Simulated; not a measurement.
Functionals compared on Cl on the 1x1 (0001) surface of corundum (cut with top plane Al), one in a 1x1 cell, started at the site 'top Al', in the program (plane waves, PAW). The structure was relaxed with PBE; the other rows are single points on it, each with its references at the same level. Cutoff 420 eV (500 eV for r2SCAN). The points keep PBE's geometry, so the relaxation of a polaron and the settling of charge on one site are left out. HSE06 used the coarser mesh 4x4x1.

Host crystal: corundum, with a band gap (PBE, scalar-relativistic without spin-orbit coupling).

Set-up: 21 atoms, 6.7 Å thick at the start under the adsorbate (thin: gaps and levels are the slab's own); mesh 6x6x1; 0.01 eV smearing; dipole correction on; 9 atoms held, the rest relaxed; symmetry of the start imposed; spin-polarised, ending with about 1.0 μB a cell, a value that depends on the mesh; orders that need a larger cell were not tried, no spin-orbit, no U, no dispersion correction. The slab shows no gap over 0.04 eV on its mesh. It is one chosen start, not shown to be the lowest state of the adsorbate. These notes are the PBE run's. r2SCAN: The program's check for a lower electronic state was not made. HSE06: The program's check for a lower electronic state was not made. Adsorption energies are against ½ Cl2(g). A negative adsorption energy means that the adsorbate is more stable on the surface than in its reference.

```json
[
 {"functional": "PBE", "adsorption energy (eV)": "-0.30"},
 {"functional": "RPBE", "adsorption energy (eV)": "-0.32"},
 {"functional": "r2SCAN", "adsorption energy (eV)": "-0.27"},
 {"functional": "HSE06", "adsorption energy (eV)": "0.47"}
]
```

The program is a quantum-chemistry and plane-wave code.
